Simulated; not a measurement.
A structure of (PbTe)16/(NaI)4 rock salt (110) superlattice on PbTe off equilibrium:

```xyz
40
Lattice="4.6453 0.0000 0.0000 0.0000 6.5687 0.0000 0.0000 0.0000 46.3807" Properties=species:S:1:pos:R:3 pbc="T T T"
Pb     0.0000     0.0000     0.0000
Te     0.0000     3.2843     0.0000
Pb     2.3226     3.2843     2.3226
Te     2.3226     0.0000     2.3226
Pb     0.0000     0.0000     4.6453
Te     0.0000     3.2843     4.6453
Pb     2.3226     3.2843     6.9679
Te     2.3226     0.0000     6.9679
Pb     0.0000     0.0000     9.2906
Te     0.0000     3.2843     9.2906
Pb     2.3226     3.2843    11.6132
Te     2.3226     0.0000    11.6132
Pb     0.0000     0.0000    13.9359
Te     0.0000     3.2843    13.9359
Pb     2.3226     3.2843    16.2585
Te     2.3226     0.0000    16.2585
Pb     0.0000     0.0000    18.5812
Te     0.0000     3.2843    18.5812
Pb     2.3226     3.2843    20.9038
Te     2.3226     0.0000    20.9038
Pb     0.0000     0.0000    23.2264
Te     0.0000     3.2843    23.2264
Pb     2.3226     3.2843    25.5491
Te     2.3226     0.0000    25.5491
Pb     0.0000     0.0000    27.8717
Te     0.0000     3.2843    27.8717
Pb     2.3226     3.2843    30.1944
Te     2.3226     0.0000    30.1944
Pb     0.0000     0.0000    32.5170
Te     0.0000     3.2843    32.5170
Pb     2.3226     3.2843    34.8397
Te     2.3226     0.0000    34.8397
Na     0.0000     0.0000    37.1533
I      0.0000     3.2843    37.1533
Na     2.3226     3.2843    39.4579
I      2.3226     0.0000    39.4579
Na     0.0000     0.0000    41.7625
I      0.0000     3.2843    41.7625
Na     2.3226     3.2843    44.0670
I      2.3226     0.0000    44.0670
```

Method: PBE (plane waves to 420 eV, PAW). No spin–orbit coupling. Its k-point mesh 7×5×1, Fermi–Dirac width 0.01 eV.

Question: What forces act on the atoms (eV/Å, in the order given), and what is the pressure?

Answer: 
```
atom     Fx     Fy      Fz
----  -----  -----  ------
Pb1   0.000  0.000   0.743
Te2   0.000  0.000   0.005
Pb3   0.000  0.000  -0.263
Te4   0.000  0.000  -0.249
Pb5   0.000  0.000   0.108
Te6   0.000  0.000   0.102
Pb7   0.000  0.000  -0.054
Te8   0.000  0.000  -0.037
Pb9   0.000  0.000   0.016
Te10  0.000  0.000   0.019
Pb11  0.000  0.000  -0.009
Te12  0.000  0.000  -0.003
Pb13  0.000  0.000   0.002
Te14  0.000  0.000  -0.001
Pb15  0.000  0.000   0.001
Te16  0.000  0.000   0.002
Pb17  0.000  0.000  -0.001
Te18  0.000  0.000  -0.002
Pb19  0.000  0.000  -0.002
Te20  0.000  0.000   0.001
Pb21  0.000  0.000   0.009
Te22  0.000  0.000   0.003
Pb23  0.000  0.000  -0.016
Te24  0.000  0.000  -0.019
Pb25  0.000  0.000   0.054
Te26  0.000  0.000   0.037
Pb27  0.000  0.000  -0.108
Te28  0.000  0.000  -0.102
Pb29  0.000  0.000   0.263
Te30  0.000  0.000   0.249
Pb31  0.000  0.000  -0.743
Te32  0.000  0.000  -0.005
Na33  0.000  0.000  -0.145
I34   0.000  0.000   0.437
Na35  0.000  0.000   0.073
I36   0.000  0.000   0.067
Na37  0.000  0.000  -0.073
I38   0.000  0.000  -0.067
Na39  0.000  0.000   0.145
I40   0.000  0.000  -0.437
```

Pressure: 0.03 GPa.
